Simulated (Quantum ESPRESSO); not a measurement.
A working Quantum ESPRESSO input for Na₄Si₂PbSe₆ (C2, 13 atoms in the cell) (DFT, PBEsol, plane waves, GBRV 1.5 ultrasoft (PBESOL) pseudopotentials):

```fortran
&CONTROL
    calculation = 'scf'
    prefix = 'pwscf'
    outdir = './tmp'
    pseudo_dir = './'
    tprnfor = .true.
    tstress = .true.
/
&SYSTEM
    ibrav = 0
    nat = 13
    ntyp = 4
    ecutwfc = 40
    ecutrho = 200
    occupations = 'smearing'
    smearing = 'gaussian'
    degauss = 0.000734986
/
&ELECTRONS
    conv_thr = 1.0d-10
    mixing_beta = 0.7
/
ATOMIC_SPECIES
Na    22.9898  na_pbesol_v1.5.uspp.F.UPF
Si    28.0850  si_pbesol_v1.uspp.F.UPF
Pb   207.2000  pb_pbesol_v1.uspp.F.UPF
Se    78.9710  se_pbesol_v1.uspp.F.UPF
ATOMIC_POSITIONS {crystal}
Na    0.5001500000    0.4998500000    0.0000000000
Na    0.1749500000    0.8250500000    0.0000000000
Na    0.8248800000    0.1751200000    0.0000000000
Na    0.3351200000    0.6648800000    0.5000000000
Si    0.0498900000    0.0498900000    0.6534300000
Si    0.9501100000    0.9501100000    0.3465700000
Pb    0.6647100000    0.3352900000    0.5000000000
Se    0.7750000000    0.7753200000    0.7462900000
Se    0.2246800000    0.2250000000    0.2537100000
Se    0.3887900000    0.0811300000    0.7463000000
Se    0.9188700000    0.6112100000    0.2537000000
Se    0.0819700000    0.3891100000    0.7466300000
Se    0.6108900000    0.9180300000    0.2533700000
K_POINTS {automatic}
4 4 3  0 0 0
CELL_PARAMETERS {angstrom}
   3.5748610000    -6.1777710000     0.0000000000
   3.5748610000     6.1777710000     0.0000000000
  -2.3947180000     0.0000000000     7.6753410000
```

The run converged in 13 iterations: free energy E − TS -11214.9698 eV; top of the valence band (on the code's own zero) 3.96 eV; gap on the k-point mesh 2.00 eV; pressure -1.64 GPa; largest force (vector length) 0.168 eV/Å. Each of these slips is then made, one at a time:

(1)
crystal numbers under an angstrom card

(2)
```diff
+    input_dft = 'XC-000I-000I-101L-130L-000I-000I'
```

(3)
```diff
-    degauss = 0.000734986
+    degauss = 0.3
```

### Question
What happens in each case?

### Answer

(1) Fractional and Cartesian coordinates mixed up. The program stopped before any SCF iteration.
```
Error in routine cdiaghg (77):
S matrix not positive definite
```

(2) A functional that needs a library missing from this build. The program stopped before any SCF iteration.
```
Error in routine matching_shortIDs (1):
libxc needed for this functional, but it is not linked
```

(3) A smearing width that is far too large. The run converged in 14 iterations without an error; against the sound input the free energy goes down by 1.10 eV/atom, the pressure goes from -1.64 to 5.43 GPa, the largest force goes from 0.168 to 1.346 eV/Å and no clean gap remains on the mesh (levels overlap or are partly filled), against 2.00 eV before. The full log also holds: “c_bands:  5 eigenvalues not converged” and “c_bands:  4 eigenvalues not converged”.

The starting cell comes from a database of computed structures (which also holds hypothetical and non-ambient phases and stackings), without a prior relaxation at this level. Its lattice was rescaled by a random factor within 2.5 % of one. Spin-orbit coupling is off.

Left out of this page: 4 runs of the series outside the window shown, repeating another row's setting, or not comparable.
